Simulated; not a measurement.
The parent structure is BAs in the zinc blende structure (space group F-43m, No. 216; a = 4.784 Å). Axes: x, y, z lie along the cube axes.

Level of theory: r2SCAN, PAW, 500 eV (no SOC).

Before the change:

| Quantity | Result |
|---|---|
| Valley order | a point along ⟨100⟩, about 1.0 Å⁻¹ from Γ 1.38 eV |
| Pressure | 0.00 GPa |

One thing is altered: uniaxial strain ε_zz = +2.00 %, all other strain components held at zero; the atoms relax in the strained cell.

Problem. Predict the new valley order and pressure.

Solution. The valley order (the lowest conduction-band minima on the path, energy above the VBM, named in the base's zone) goes from a point along ⟨100⟩, about 1.0 Å⁻¹ from Γ 1.38 eV to a point along [010] (and, equal by symmetry, along [100]), about 1.1 Å⁻¹ from Γ 1.24 eV; a point along [001], about 1.1 Å⁻¹ from Γ 1.51 eV; L along [111] 2.73 eV; the pressure (mean of the normal stresses, compression positive) goes from zero to -2.68 GPa.

The valley positions are those of sampled points on the path, so the shift from 1.0 to 1.1 Å⁻¹ is within the spacing of these points and isn't resolved. Whether these cells are dynamically stable was not tested.
